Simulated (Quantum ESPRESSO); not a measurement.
Quantum ESPRESSO run on Tl (P6_3/mmc, 4 atoms in the cell): self-consistent single point

Level of theory: PBE, PseudoDojo standard norm-conserving (PBE) pseudopotentials (plane waves; Quantum ESPRESSO).

Input as run:

```fortran
&control
 calculation = 'scf'
 outdir = './tmp'
 pseudo_dir = './'
 tprnfor = .true.
 tstress = .true.
/
&system
 ibrav = 0
 nat = 4
 ntyp = 1
 ecutwfc = 65
 occupations = 'smearing'
 smearing = 'fermi-dirac'
 degauss = 0.0073499
/
&electrons
 conv_thr = 1.0d-10
 mixing_beta = 0.3
/
ATOMIC_SPECIES
Tl   204.3800  Tl.upf
ATOMIC_POSITIONS crystal
Tl    0.0000000000    0.0000000000    0.0000000000
Tl    0.0000000000    0.0000000000    0.5000000000
Tl    0.3333333333    0.6666666667    0.2500000000
Tl    0.6666666667    0.3333333333    0.7500000000
K_POINTS automatic
11 11 3  0 0 0
CELL_PARAMETERS angstrom
   3.4770619870     0.0000000000     0.0000000000
  -1.7385309935     3.0112240113     0.0000000000
   0.0000000000     0.0000000000    11.1642100000
```

Output (repeated stretches shortened):

```
     Message from routine setup:
     using ibrav=0 with symmetry is DISCOURAGED, use correct ibrav instead
     G-vector sticks info
     --------------------
     sticks:   dense  smooth     PW     G-vecs:    dense   smooth      PW
     Sum         769     769    223                55801    55801    8681

     bravais-lattice index     =            0
     lattice parameter (alat)  =       6.5707  a.u.
     unit-cell volume          =     788.8240 (a.u.)^3
     number of atoms/cell      =            4
     number of atomic types    =            1
     number of electrons       =        52.00
     number of Kohn-Sham states=           31
     kinetic-energy cutoff     =      65.0000  Ry
     charge density cutoff     =     260.0000  Ry
     scf convergence threshold =      1.0E-10
     mixing beta               =       0.3000
     number of iterations used =            8  plain     mixing
     Exchange-correlation= PBE
                           (   1   4   3   4   0   0   0)

     crystal axes: (cart. coord. in units of alat)
               a(1) = (   1.000000   0.000000   0.000000 )
               a(2) = (  -0.500000   0.866025   0.000000 )
               a(3) = (   0.000000   0.000000   3.210817 )

     reciprocal axes: (cart. coord. in units 2 pi/alat)
               b(1) = (  1.000000  0.577350 -0.000000 )
               b(2) = (  0.000000  1.154701  0.000000 )
               b(3) = (  0.000000 -0.000000  0.311447 )

     ./Tl.upf
     Pseudo is Norm-conserving + core correction, Zval = 13.0
     Using radial grid of 2026 points,  8 beta functions with:

     atomic species   valence    mass     pseudopotential
     Tl               13.00   204.38000     Tl( 1.00)

     24 Sym. Ops., with inversion, found (12 have fractional translation)

   Cartesian axes

     site n.     atom                  positions (alat units)
         1        Tl     tau(   1) = (   0.0000000   0.0000000   0.0000000  )
         2        Tl     tau(   2) = (   0.0000000   0.0000000   1.6054085  )
         3        Tl     tau(   3) = (  -0.0000000   0.5773503   0.8027043  )
         4        Tl     tau(   4) = (   0.5000000   0.2886751   2.4081128  )

     number of k points=    32  Fermi-Dirac smearing, width (Ry)=  0.0073
                       cart. coord. in units 2pi/alat
        k(    1) = (   0.0000000   0.0000000   0.0000000), wk =   0.0055096
        k(    2) = (   0.0000000   0.0000000   0.1038157), wk =   0.0110193
        k(    3) = (   0.0000000   0.1049728   0.0000000), wk =   0.0330579
   [... 29 lines left out ...]

     Dense  grid:    55801 G-vectors     FFT dimensions: (  36,  36, 120)

     Initial potential from superposition of free atoms

     starting charge      51.9801, renormalised to      52.0000

     Self-consistent Calculation

     iteration #  1     ecut=    65.00 Ry     beta= 0.30
     Davidson diagonalization with overlap
     ethr =  1.00E-02,  avg # of iterations =  3.1

     Threshold (ethr) on eigenvalues was too large:
     Diagonalizing with lowered threshold

     Davidson diagonalization with overlap
     ethr =  3.06E-05,  avg # of iterations =  7.5

     total energy              =    -484.55527622 Ry
     estimated scf accuracy    <       0.02205068 Ry

     iteration #  2     ecut=    65.00 Ry     beta= 0.30
     Davidson diagonalization with overlap
     ethr =  4.24E-05,  avg # of iterations =  1.0

     total energy              =    -484.55400477 Ry
     estimated scf accuracy    <       0.00524514 Ry

     iteration #  3     ecut=    65.00 Ry     beta= 0.30
     Davidson diagonalization with overlap
     ethr =  1.01E-05,  avg # of iterations =  2.0

     total energy              =    -484.55520154 Ry
     estimated scf accuracy    <       0.00035093 Ry

   [... 6 blocks of this kind left out ...]

     iteration # 10     ecut=    65.00 Ry     beta= 0.30
     Davidson diagonalization with overlap
     ethr =  2.15E-12,  avg # of iterations =  2.2

     total energy              =    -484.55523430 Ry
     estimated scf accuracy    <          4.1E-10 Ry

     iteration # 11     ecut=    65.00 Ry     beta= 0.30
     Davidson diagonalization with overlap
     ethr =  7.90E-13,  avg # of iterations =  2.0

     End of self-consistent calculation

          k = 0.0000 0.0000 0.0000 (  7033 PWs)   bands (ev):

    -1.2927  -1.1762  -1.1628  -1.1185  -1.1185  -1.0987  -1.0987  -1.0887
    -1.0452  -1.0452  -1.0343  -1.0343  -0.9053  -0.9053  -0.7930  -0.7930
    -0.7461  -0.7461  -0.6191  -0.6191   0.5891   1.9749   1.9879   5.3195
     7.7208  13.7011  13.7130  18.3514  18.3515  19.3009  19.3071

          k = 0.0000 0.0000 0.1038 (  7044 PWs)   bands (ev):

    -1.2752  -1.2289  -1.1193  -1.1027  -1.1027  -1.0941  -1.0872  -1.0872
    -1.0648  -1.0648  -1.0549  -1.0549  -0.8798  -0.8798  -0.8324  -0.8324
    -0.6972  -0.6972  -0.6413  -0.6413   0.7381   1.1980   3.0723   4.3890
     8.9487  11.1534  16.4819  18.4731  18.4731  18.8151  18.8151

   [... 30 blocks of this kind left out ...]

     the Fermi energy is    10.4560 ev

!    total energy              =    -484.55523430 Ry
     estimated scf accuracy    <          8.5E-11 Ry
     smearing contrib. (-TS)   =      -0.00493396 Ry
     internal energy E=F+TS    =    -484.55030034 Ry

     The total energy is F=E-TS. E is the sum of the following terms:
     one-electron contribution =     -80.75008446 Ry
     hartree contribution      =      83.18771514 Ry
     xc contribution           =    -151.57058746 Ry
     ewald contribution        =    -335.41734355 Ry

     convergence has been achieved in  11 iterations

     Forces acting on atoms (cartesian axes, Ry/au):

     atom    1 type  1   force =    -0.00000000   -0.00000000    0.00000000
   [... zero for the other atoms too ...]

     Total force =     0.000000     Total SCF correction =     0.000000

          total   stress  (Ry/bohr**3)                   (kbar)     P=       19.92
   0.00012753   0.00000000   0.00000000           18.76        0.00        0.00
   0.00000000   0.00012753   0.00000000            0.00       18.76        0.00
   0.00000000   0.00000000   0.00015118            0.00        0.00       22.24

   JOB DONE.
```

The run converged in 11 iterations.

The starting cell comes from a database of computed structures (which also holds hypothetical and non-ambient phases and stackings), without a prior relaxation at this level. Its lattice was rescaled by a random factor within 2.5 % of one.

Cost on one core of a shared machine: roughly 2 min.
